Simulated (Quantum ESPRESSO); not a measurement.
Quantum ESPRESSO 7.5, DFT, PBE, plane waves, PseudoDojo 0.5 standard norm-conserving PBE (local tails restored to the Coulomb form): WSe2 sheet, 1x1, atoms displaced, 3 atoms. Basis and mesh were picked for this test and aren't claimed converged.

| Item | Result |
|---|---|
| cell | 3.28, 3.28, 13.34 Å; 90, 90, 120° |
| distance to the nearest atom | 2.36 to 2.53 Å |
| task | scf |
| k mesh | 6×6×1 |
| ecutwfc | 86 Ry |
| ecutrho | 344 Ry |
| occupations | fixed |
| conv_thr | 3e-09 Ry |
| tprnfor | true |
| tstress | false |
| k-point pools (-nk) | 8 |
| mixing_mode | plain (default) |
| mixing_beta | 0.7 (default) |
| mixing_ndim | 8 (default) |
| k-points computed | 20 |
| bands | 23 |
| electrons | 46 |
| G-vectors of the density | 90377 |
| FFT grid | 40×40×150 |

One run each.

All on 8 ranks. Base settings, kept where nothing else is said: diago_david_ndim = 2 (default), diagonalization = david (default), diago_rmm_ndim = 4 (default), diago_rmm_conv = false (default), diago_full_acc = false (default), diago_cg_maxiter = 20 (default) (diago_thr_init not set). The settings tried:
- diagonalization = cg
- diagonalization = cg, diago_cg_maxiter = 5
- diago_david_ndim = 3
- diago_thr_init = 1e-05
- diagonalization = rmm-davidson, diago_rmm_ndim = 2
- the base settings
- diagonalization = rmm-paro
- diagonalization = rmm-davidson
- diagonalization = rmm-davidson, diago_rmm_ndim = 6
- diagonalization = rmm-davidson, diago_rmm_conv = true
- diago_david_ndim = 4
- diago_full_acc = true
- diagonalization = paro

Task: Which settings need the fewest SCF iterations, which the most, and do any fail to converge?

Result: Fewest SCF iterations, with those close behind: diagonalization = paro (9); diago_david_ndim = 3 (11); diago_david_ndim = 4 (12). Most among those that reach the base run's result: diagonalization = rmm-davidson, diago_rmm_ndim = 2 (77). All converged.

```
setting                                                SCF iterations        end
-----------------------------------------------------  --------------  ---------
diagonalization = paro                                              9  converged
diago_david_ndim = 3                                               11  converged
diago_david_ndim = 4                                               12  converged
the base settings                                                  13  converged
diago_full_acc = true                                              13  converged
diagonalization = cg, diago_cg_maxiter = 5                         14  converged
diagonalization = cg                                               15  converged
diago_thr_init = 1e-05                                             15  converged
diagonalization = rmm-davidson, diago_rmm_ndim = 6                 48  converged
diagonalization = rmm-paro                                         51  converged
diagonalization = rmm-davidson, diago_rmm_conv = true              60  converged
diagonalization = rmm-davidson                                     63  converged
diagonalization = rmm-davidson, diago_rmm_ndim = 2                 77  converged
```

An iteration's cost differs between solvers, so these counts don't give the time.
